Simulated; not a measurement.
Consider this model of amorphous Si₂₄O₅₃Nb₂. The frame is taken from the quench, at a set temperature of 300 K (mean kinetic temperature of the stretch 332 K), run with the CHGNet potential and a short-range wall. O atoms were pushed apart under 1.9 Å during the dynamics, to hinder bonds among them. The volume is set by the preparation, not predicted. It is a model cell: composition and starting density were chosen by hand, and all elements were melted together. The stretch lasted under a few ps.

```xyz
79
Lattice="10.5750 0.0000 0.0000 0.0000 10.5750 0.0000 0.0000 0.0000 10.5750" Properties=species:S:1:pos:R:3 pbc="T T T"
Si     9.1378     1.4338     1.9995
Si     5.0922     4.6279     2.5230
Si     6.7183     0.7953     6.8540
Si     9.6728     4.4199     3.2840
Si     9.0828     7.3976    10.0232
Si     0.1106     6.9678     2.0782
Si     6.8838     5.6963     3.5948
Si     3.0251     2.8643     1.9138
Si     1.3608     0.6878     3.0556
Si     1.9011     9.4030     5.3255
Si     6.7438     5.4084     9.5820
Si     5.3464     7.7934    10.5697
Si     3.2982     7.1065     1.8633
Si     9.5961     8.1775     4.7470
Si     7.2207     3.3951     8.3593
Si     2.1726     4.6964     6.9192
Si     5.8288     8.2825     2.8832
Si     9.1700    10.0201     8.4547
Si     1.8448     3.2039     9.6863
Si     9.6353     2.1346     9.6196
Si     5.0457     9.2820     8.1675
Si     1.4919     3.2080     4.5031
Si     7.4858    10.5114     4.0738
Si     3.3542     7.3510     6.7495
O     10.1680     0.7234     8.9441
O      2.2612     1.6902     9.3188
O      1.7194     7.2925     2.0431
O      8.6993     8.9857     9.6593
O      0.5704     8.4343     5.3782
O      7.0334     0.9792     5.2232
O      0.7065     5.4308     6.7478
O      5.6386    10.1876     6.9344
O      1.0925     1.6633     4.3486
O      7.8806     6.3735    10.1667
O      5.3920     6.3240     9.8414
O      9.1141     7.0909     5.8511
O      2.3188     4.1518     8.4774
O      3.4144     5.7361     6.5081
O      6.5338     5.2947     1.9830
O      2.3824     3.6579     3.2501
O      1.9041    10.4865     6.5275
O      6.4520     2.3385     7.3926
O      6.8833     7.2849     3.7502
O      9.2884     2.9972     2.6183
O     10.1318     9.1419     7.5680
O      6.0945     9.7851     3.5552
O      4.6206     3.1437     2.0451
O      6.2877     8.2275     1.2852
O      8.0023     0.2161     7.6374
O     10.1022     7.4560     0.6506
O      0.0050     0.5550     2.1346
O      2.5662     1.2963     2.0529
O      9.8733     6.6778     8.7991
O      8.7370     2.8877     8.4613
O      7.1028     4.9651     7.9932
O      3.8684     5.5937     2.0774
O      2.0253     7.6622     7.7412
O      6.6762     3.8383     9.9793
O      2.4236     3.5390     0.6250
O      5.8384     9.0039     9.5751
O      0.2452     3.1589    10.0080
O      3.7413     7.6442     0.4086
O     10.3883     5.3700     2.2239
O      3.0626     8.2453     5.4300
O      8.2654     4.9683     3.9776
O      8.6971     9.5078     4.5962
O      9.8311     7.6284     3.2999
O      5.4985     4.8327     4.0506
O      1.2388     9.4707     9.8902
O      4.1795     7.9889     2.9778
O      7.9144     0.8317     2.8273
O      0.1317     4.1035     4.4707
O      1.9336     9.8991     3.7610
O      8.9369     1.6029     0.4065
O      3.6669    10.0504     8.6189
O      2.1192     3.4321     5.9531
O      4.7305     7.8713     7.4611
Nb     0.0702     7.1594     7.2026
Nb     1.8215    10.5620     8.6236
```

All values below come from PBE, scalar-relativistic without spin-orbit coupling (plane waves to 420 eV, PAW). Sampling: the zone centre alone; Fermi-Dirac width 0.02 eV; no spin polarisation.

Problem. What static pressure (without the ions' kinetic part) does the frame have on this sampling and cutoff?

Solution. 1.61 GPa

Problem. List the forces that the calculation returns.

Solution. 
```json
[
 {"atom": "Si1", "Fx": "2.08", "Fy": "2.17", "Fz": "0.76"},
 {"atom": "Si2", "Fx": "-0.73", "Fy": "-0.01", "Fz": "-2.17"},
 {"atom": "Si3", "Fx": "1.04", "Fy": "0.93", "Fz": "-1.76"},
 {"atom": "Si4", "Fx": "-1.46", "Fy": "-1.51", "Fz": "0.84"},
 {"atom": "Si5", "Fx": "0.17", "Fy": "1.83", "Fz": "-0.65"},
 {"atom": "Si6", "Fx": "0.41", "Fy": "-0.18", "Fz": "-0.43"},
 {"atom": "Si7", "Fx": "0.35", "Fy": "-2.26", "Fz": "-0.93"},
 {"atom": "Si8", "Fx": "-0.51", "Fy": "-0.25", "Fz": "2.05"},
 {"atom": "Si9", "Fx": "0.87", "Fy": "0.14", "Fz": "-0.44"},
 {"atom": "Si10", "Fx": "0.71", "Fy": "0.23", "Fz": "0.21"},
 {"atom": "Si11", "Fx": "-1.13", "Fy": "0.89", "Fz": "-0.62"},
 {"atom": "Si12", "Fx": "-0.67", "Fy": "0.03", "Fz": "0.34"},
 {"atom": "Si13", "Fx": "1.08", "Fy": "0.20", "Fz": "0.85"},
 {"atom": "Si14", "Fx": "0.12", "Fy": "0.67", "Fz": "1.23"},
 {"atom": "Si15", "Fx": "-0.85", "Fy": "0.21", "Fz": "1.20"},
 {"atom": "Si16", "Fx": "0.32", "Fy": "0.76", "Fz": "1.10"},
 {"atom": "Si17", "Fx": "-0.75", "Fy": "1.17", "Fz": "0.31"},
 {"atom": "Si18", "Fx": "0.06", "Fy": "-0.38", "Fz": "0.75"},
 {"atom": "Si19", "Fx": "0.20", "Fy": "-0.53", "Fz": "1.35"},
 {"atom": "Si20", "Fx": "0.02", "Fy": "0.37", "Fz": "-0.09"},
 {"atom": "Si21", "Fx": "-1.91", "Fy": "0.98", "Fz": "0.19"},
 {"atom": "Si22", "Fx": "-1.22", "Fy": "0.54", "Fz": "-0.40"},
 {"atom": "Si23", "Fx": "-0.91", "Fy": "-0.86", "Fz": "0.51"},
 {"atom": "Si24", "Fx": "-0.87", "Fy": "0.62", "Fz": "1.25"},
 {"atom": "O25", "Fx": "-0.14", "Fy": "0.11", "Fz": "-0.47"},
 {"atom": "O26", "Fx": "-0.01", "Fy": "0.15", "Fz": "-0.10"},
 {"atom": "O27", "Fx": "-1.16", "Fy": "-0.36", "Fz": "0.58"},
 {"atom": "O28", "Fx": "-0.36", "Fy": "-0.28", "Fz": "-0.04"},
 {"atom": "O29", "Fx": "-1.40", "Fy": "-0.63", "Fz": "-0.20"},
 {"atom": "O30", "Fx": "0.06", "Fy": "0.00", "Fz": "1.63"},
 {"atom": "O31", "Fx": "0.57", "Fy": "0.33", "Fz": "0.30"},
 {"atom": "O32", "Fx": "-0.17", "Fy": "0.19", "Fz": "0.87"},
 {"atom": "O33", "Fx": "-0.22", "Fy": "-0.78", "Fz": "-0.51"},
 {"atom": "O34", "Fx": "-0.11", "Fy": "0.07", "Fz": "0.93"},
 {"atom": "O35", "Fx": "1.39", "Fy": "-0.91", "Fz": "-0.33"},
 {"atom": "O36", "Fx": "0.99", "Fy": "0.25", "Fz": "0.85"},
 {"atom": "O37", "Fx": "0.08", "Fy": "0.86", "Fz": "-0.43"},
 {"atom": "O38", "Fx": "-0.74", "Fy": "-0.74", "Fz": "0.25"},
 {"atom": "O39", "Fx": "-0.36", "Fy": "-0.20", "Fz": "-0.10"},
 {"atom": "O40", "Fx": "0.76", "Fy": "-0.33", "Fz": "-0.77"},
 {"atom": "O41", "Fx": "-0.31", "Fy": "-0.35", "Fz": "0.15"},
 {"atom": "O42", "Fx": "-0.68", "Fy": "-0.55", "Fz": "0.32"},
 {"atom": "O43", "Fx": "-1.05", "Fy": "1.07", "Fz": "-0.01"},
 {"atom": "O44", "Fx": "0.08", "Fy": "-1.57", "Fz": "-1.05"},
 {"atom": "O45", "Fx": "0.73", "Fy": "-0.93", "Fz": "-0.67"},
 {"atom": "O46", "Fx": "0.50", "Fy": "-1.49", "Fz": "-0.27"},
 {"atom": "O47", "Fx": "0.73", "Fy": "-0.29", "Fz": "-0.01"},
 {"atom": "O48", "Fx": "-0.57", "Fy": "-0.56", "Fz": "0.82"},
 {"atom": "O49", "Fx": "0.47", "Fy": "-0.42", "Fz": "0.79"},
 {"atom": "O50", "Fx": "0.29", "Fy": "-0.02", "Fz": "1.48"},
 {"atom": "O51", "Fx": "-0.86", "Fy": "0.41", "Fz": "0.66"},
 {"atom": "O52", "Fx": "-0.42", "Fy": "-0.16", "Fz": "0.62"},
 {"atom": "O53", "Fx": "0.54", "Fy": "-0.07", "Fz": "-0.66"},
 {"atom": "O54", "Fx": "0.89", "Fy": "-0.75", "Fz": "1.03"},
 {"atom": "O55", "Fx": "-0.17", "Fy": "1.35", "Fz": "-1.01"},
 {"atom": "O56", "Fx": "-0.71", "Fy": "0.26", "Fz": "-0.35"},
 {"atom": "O57", "Fx": "-1.16", "Fy": "-0.79", "Fz": "-1.16"},
 {"atom": "O58", "Fx": "0.07", "Fy": "-1.80", "Fz": "-0.35"},
 {"atom": "O59", "Fx": "-0.26", "Fy": "0.78", "Fz": "-2.44"},
 {"atom": "O60", "Fx": "-0.29", "Fy": "-0.11", "Fz": "-0.97"},
 {"atom": "O61", "Fx": "-0.31", "Fy": "0.24", "Fz": "-0.58"},
 {"atom": "O62", "Fx": "0.61", "Fy": "1.10", "Fz": "-0.40"},
 {"atom": "O63", "Fx": "0.29", "Fy": "0.79", "Fz": "-0.82"},
 {"atom": "O64", "Fx": "0.50", "Fy": "0.17", "Fz": "-0.18"},
 {"atom": "O65", "Fx": "0.72", "Fy": "0.42", "Fz": "0.03"},
 {"atom": "O66", "Fx": "-0.76", "Fy": "0.90", "Fz": "-0.04"},
 {"atom": "O67", "Fx": "0.74", "Fy": "-0.54", "Fz": "-2.23"},
 {"atom": "O68", "Fx": "1.01", "Fy": "0.67", "Fz": "2.47"},
 {"atom": "O69", "Fx": "0.83", "Fy": "1.33", "Fz": "-1.36"},
 {"atom": "O70", "Fx": "1.45", "Fy": "-0.03", "Fz": "-0.27"},
 {"atom": "O71", "Fx": "0.58", "Fy": "-0.10", "Fz": "-1.15"},
 {"atom": "O72", "Fx": "0.16", "Fy": "0.22", "Fz": "0.55"},
 {"atom": "O73", "Fx": "-0.42", "Fy": "0.52", "Fz": "-0.27"},
 {"atom": "O74", "Fx": "-1.04", "Fy": "0.06", "Fz": "-0.34"},
 {"atom": "O75", "Fx": "0.30", "Fy": "-0.18", "Fz": "-0.09"},
 {"atom": "O76", "Fx": "1.06", "Fy": "-0.61", "Fz": "0.25"},
 {"atom": "O77", "Fx": "-0.27", "Fy": "-1.06", "Fz": "-0.42"},
 {"atom": "Nb78", "Fx": "0.67", "Fy": "1.39", "Fz": "-0.38"},
 {"atom": "Nb79", "Fx": "0.46", "Fy": "-2.81", "Fz": "0.38"}
]
```
(forces in eV/Å)
